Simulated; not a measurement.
## Li2Se, response to strain

Consider Li2Se in the anti-fluorite structure (space group Fm-3m, No. 225; a = 5.945 Å). Axes: x, y, z lie along the cube axes.

Strains are applied to the cell and any free atomic positions relax; under biaxial strain the out-of-plane vector relaxes too.

Computed with PBEsol (PAW; 420 eV plane waves; no spin-orbit coupling).

Notes on the quantities. energy relative to the base: free energy F.

```csv
"biaxial strain, plane normal [111], relaxed out of plane (%)",energy relative to the base (meV/atom)
0,0.0
0.42,?
0.83,0.6
1.25,1.3
1.67,2.4
2.08,3.7
2.5,5.2
```

Question: Fit ΔE = Aε² + Bε³ (ε in %) to the rows shown and predict the withheld row.

Answer: Least squares on the printed values gives A = 0.896 and B = -0.024 meV/atom (largest residual 0.1 meV/atom); this predicts 0.2 meV/atom, and the run gives 0.2 meV/atom, in agreement.

Stability against distortions was not tested.
